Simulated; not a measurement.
Structure of amorphous B43N43 on fcc Cu (111) (periodic cell): Atoms 1 to 48 are the crystal's; the lateral cell is the crystal's, and c was relaxed. No test for moments was run.

```xyz
134
Lattice="7.7004 0.0000 0.0000 0.0000 8.8917 0.0000 0.0000 0.0000 22.7633" Properties=species:S:1:pos:R:3 pbc="T T T"
Cu     0.0998     1.7606     0.5482
Cu     1.3779     3.9299     0.5235
Cu     0.1113     6.1645     0.5184
Cu     1.3480     8.4763     0.3994
Cu     2.6758     1.7501     0.5178
Cu     3.9293     3.9305     0.4762
Cu     2.5901     6.1224     0.4365
Cu     3.9415     8.3662     0.5406
Cu     5.2645     1.6895     0.1980
Cu     6.5138     3.9431     0.4972
Cu     5.1824     6.1304     0.5132
Cu     6.4823     8.3423     0.5425
Cu     1.3769     0.9428     2.5531
Cu     0.0827     3.1996     2.5885
Cu     1.3679     5.4058     2.6106
Cu     0.1001     7.6459     2.5684
Cu     3.9611     0.9649     2.5202
Cu     2.6562     3.1839     2.5835
Cu     3.9096     5.4039     2.5482
Cu     2.6379     7.6207     2.5538
Cu     6.4840     0.9662     2.5297
Cu     5.2191     3.1563     2.4915
Cu     6.5057     5.4087     2.5602
Cu     5.2133     7.6080     2.5750
Cu     0.0790     0.1954     4.6389
Cu     1.3688     2.4038     4.6377
Cu     0.0773     4.6322     4.6581
Cu     1.3686     6.8614     4.6544
Cu     2.6627     0.1904     4.6269
Cu     3.9441     2.4010     4.6167
Cu     2.6538     4.6262     4.6504
Cu     3.9288     6.8490     4.6354
Cu     5.2223     0.1809     4.6258
Cu     6.4981     2.4060     4.6201
Cu     5.2149     4.6175     4.6020
Cu     6.5064     6.8534     4.6357
Cu     0.0856     1.6651     6.7159
Cu     1.3687     3.8822     6.7254
Cu     0.0878     6.1057     6.7234
Cu     1.3695     8.3348     6.7148
Cu     2.6552     1.6628     6.7126
Cu     3.9409     3.8773     6.7029
Cu     2.6480     6.1010     6.7183
Cu     3.9383     8.3280     6.7057
Cu     5.2186     1.6537     6.6993
Cu     6.4951     3.8802     6.7025
Cu     5.2184     6.0957     6.6918
Cu     6.5013     8.3266     6.7115
B      6.7309     2.2074    20.0321
B      2.5747     7.5944    10.5265
B      4.3050     1.8759    20.2210
B      6.1029     0.2671    20.1290
B      4.9279     5.3264    17.0608
B      0.4538     4.6071    20.1410
B      1.0345     6.8449    21.5068
B      1.2908     0.9266    10.5300
B      6.4246     0.9261    10.5264
B      1.2911     5.3724    10.5261
B      5.1412     3.1489    10.5269
B      5.9008     7.5079    17.1619
B      0.7582     7.0019    17.0704
B      1.9754     0.0093    16.2950
B      3.4613     1.1549    14.8732
B      2.2556     5.9849    19.3264
B      1.7096     5.1195    17.0699
B      7.2589     2.5477    15.8005
B      2.7908     3.4792    19.3698
B      4.6742     6.8228    20.0572
B      1.0031     4.6106    14.8801
B      0.0068     7.5955    10.5216
B      0.9020     2.9081    17.7665
B      6.4988     6.4696    20.3926
B      4.6698     3.2609    15.3521
B      1.7343     6.8217    14.8747
B      2.5749     3.1495    10.5295
B      1.9756     2.4186    15.0622
B      7.0024     0.9432    17.7481
B      6.4237     5.3721    10.5204
B      2.7874     8.3840    20.3436
B      4.5200     7.6206    14.5438
B      5.4717     4.2483    19.5462
B      3.4638     5.5088    15.2277
B      0.0075     3.1490    10.5290
B      3.8587     0.9264    10.5294
B      5.1421     7.5944    10.5238
B      3.8581     5.3724    10.5227
B      2.6705     1.0845    18.5795
B      5.5504     0.8288    15.7636
B      6.9583     6.4532    14.2145
B      7.0372     5.1224    17.7063
B      3.2724     7.4262    17.9078
N      2.6620     8.8813    17.6108
N      1.2911     8.3357    10.5319
N      0.5692     5.8886    14.3014
N      4.5295     0.1851    14.9067
N      4.6007     6.8466    17.2887
N      4.6038     4.7248    15.7801
N      1.7763     8.0145    21.2406
N      7.0263     3.6150    20.0538
N      5.7484     4.5764    18.0240
N      0.0078     1.6670    10.5313
N      3.3083     0.8132    19.8940
N      5.1414     1.6670    10.5309
N      5.7943     7.0049    14.2642
N      5.3449     5.5793    20.2776
N      2.0645     0.9733    15.2275
N      5.8357     2.3259    15.5270
N      5.7912     7.7740    20.3008
N      2.5742     6.1128    10.5262
N      3.2587     6.7438    14.5260
N      1.2912     3.8901    10.5342
N      6.1439     0.0840    16.8937
N      2.0989     2.4830    18.4922
N      4.2047     3.2379    19.7110
N      6.4246     3.8899    10.5303
N      2.1783     4.9803    15.7443
N      1.2694     7.7021    15.9218
N      0.0376     1.9754    17.0628
N      6.4248     8.3359    10.5224
N      3.8581     8.3356    10.5316
N      2.5747     1.6670    10.5365
N      3.3041     7.1196    19.5562
N      0.7010     3.1856    14.9893
N      5.6080     1.4991    20.8445
N      1.9965     6.3699    17.8741
N      3.8580     3.8900    10.5301
N      7.1232     6.6042    17.3434
N      7.0053     0.9660    19.2086
N      0.5815     4.3601    17.5570
N      0.0071     6.1131    10.5249
N      0.1745     6.0500    20.5092
N      1.9598     4.6300    19.8462
N      5.1411     6.1126    10.5168
N      3.4693     2.6367    14.8239
```

Method: PBE, scalar-relativistic without spin-orbit coupling (plane waves to 420 eV, PAW).

The film was packed at random, melted and quenched on the CHGNet potential while the crystal's atoms were held, annealed with the faces free, and all was then relaxed with DFT. N atoms were pushed apart under 1.9 Å during the dynamics, to hinder bonds among them. The hot cell started wider than the set density and was brought back towards it in steps. It is the lowest in DFT energy of 8 quenches. It is a model cell: composition and starting density were chosen by hand. No dispersion term was used.

Cut-offs for bonds: Cu-Cu 2.90 Å, Cu-B 2.38 Å, Cu-N 2.44 Å, B-B 1.97 Å, B-N 1.86 Å, N-N 1.70 Å. Two cations that share two anions don't count as bonded, nor two that share one unless they lie closer than Cu-Cu 2.82 Å, Cu-B 2.31 Å, B-B 1.80 Å.

Question: Which bonds join crystal and film, and how many per nm² of interface (two interfaces a cell)?

Answer: Cu-N: 2 (1.5 per nm²), Cu-B: 1 (0.7 per nm²).

Question: Give the coordination and bond lengths of the film's atoms.

Answer: 
The mean coordination of B by anions is 3.00 (2 with 2, 39 with 3, 2 with 4); 1 close contacts or bonds to cations besides, the mean coordination of N is 3.05 (1 with 2, 39 with 3, 3 with 4) and the mean B-N bond is 1.491 Å (spread 0.055 Å, 129 counted). The bond angle at B is mean 119.2°, spread 10.9° and the bond angle at N comes out as mean 117.5°, spread 13.8°.
